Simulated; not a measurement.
Consider ScCuO$_{2}$ (space group P6_3/mmc, No. 194; a = 3.203 Å, c = 11.284 Å). Axes: x lies along a and z along c of the hexagonal cell.

All numbers come from PBEsol/PAW, spin-orbit coupling left out.

It is then changed as follows: the cell is compressed by 0.75 % along x with no lateral relaxation, atoms relaxed at fixed cell.

Question: Predict the stress tensor and what it implies for the stiffness.

Answer: Stress of the strained cell less that of the base (GPa, compression positive):
```
   1.67    0.00    0.00
   0.00    0.55    0.00
   0.00    0.00    0.84
```

Then −Δσ_ii/ε with ε = -0.0075 gives relaxed-ion elastic constants: C11 ≈ 223 GPa, C12 ≈ 73 GPa and C13 ≈ 112 GPa.

Whether these cells are dynamically stable was not tested. No Hubbard U is applied. The final runs are not spin-polarised.
